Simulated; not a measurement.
## monolayer 1H WSe2: the defect Se vacancy + Se vacancy (V_Se+V_Se)

Calculation: PBE, PAW (plane waves to 420 eV). Details: 48-site cell; 3×3×1 Γ-centred k-points; start: the Se site; Se 3.32 Å away; no spin–orbit coupling; not converged in cell size; relaxed from one start, so a lower configuration may exist.

Neighbours after relaxation, in Å: of the emptied site: W 2.52, W 2.53, W 2.67; of the emptied site: W 2.52, W 2.53, W 2.66.

Formation energies E_f are those of the neutral cell. Chemical conditions: Se-rich (Δμ(Se) = 0.00 eV; only phases computed here count, gases as isolated molecules at 0 K); W-rich (Δμ(Se) = -0.84 eV; only phases computed here count, gases as isolated molecules at 0 K). Reference phases: Se: trigonal Se.

The name describes the start; the neighbours show where the atoms ended.

| charge | moment (μB) | point group | largest move off a lattice site (Å) | E_f, Se-rich (eV) | E_f, W-rich (eV) |
|---|---|---|---|---|---|
| 0 | not spin-polarised | Cs | 0.31 | 5.40 | 3.72 |

Point groups are those of the whole cell at tolerances of 0.03 and 0.1 Å ("near" where only the looser one holds); none is given for unsettled states.

All states together cost around 120 core-minutes (rough).
